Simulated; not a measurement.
Start of a relaxation of Zr-slab on MoSe2 (a run towards one local minimum of the spacing) (MoSe2 trigonal-prismatic (1H); facing Zr atop Se, held by symmetry; layers strained to one cell):

```yaml
crystal:
  lattice:
    - [3.28228, 0.00000, 0.00000]
    - [-1.64114, 2.84254, 0.00000]
    - [0.00000, 0.00000, 31.92000]
  atoms:
    - { symbol: Se, position: [0.66667, 0.33333, 0.28195] }
    - { symbol: Mo, position: [0.33333, 0.66667, 0.33427] }
    - { symbol: Se, position: [0.66667, 0.33333, 0.38659] }
    - { symbol: Zr, position: [0.66667, 0.33333, 0.47744] }
    - { symbol: Zr, position: [0.00000, 0.00000, 0.55764] }
    - { symbol: Zr, position: [0.66667, 0.33333, 0.63784] }
    - { symbol: Zr, position: [0.00000, 0.00000, 0.71805] }
```

Level of theory: PBE (plane waves to 420 eV, PAW). No spin–orbit coupling; the runs are not spin-polarised. Its k-point mesh 15×15×1, Fermi–Dirac width 0.05 eV. A dipole correction is on.

Without a dispersion term the force test is met over a range of spacings. Held fixed: the whole cell; x and y of atoms 6, 7 are held; free forces relaxed under 0.012 eV/Å.

**Question.** What does it relax into, and how much energy is released?

**Answer.** The energy falls by 0.086 eV, and the end has space group P3m1, which the start had and the run cannot lower; the largest move of an atom within the cell is 0.141 Å (Zr7).

```yaml
crystal:
  lattice:
    - [3.28228, 0.00000, 0.00000]
    - [-1.64114, 2.84254, 0.00000]
    - [0.00000, 0.00000, 31.92000]
  atoms:
    - { symbol: Se, position: [0.66667, 0.33333, 0.28307] }
    - { symbol: Mo, position: [0.33333, 0.66667, 0.33566] }
    - { symbol: Se, position: [0.66667, 0.33333, 0.38950] }
    - { symbol: Zr, position: [0.66667, 0.33333, 0.47775] }
    - { symbol: Zr, position: [0.00000, 0.00000, 0.55566] }
    - { symbol: Zr, position: [0.66667, 0.33333, 0.63851] }
    - { symbol: Zr, position: [0.00000, 0.00000, 0.71364] }
```
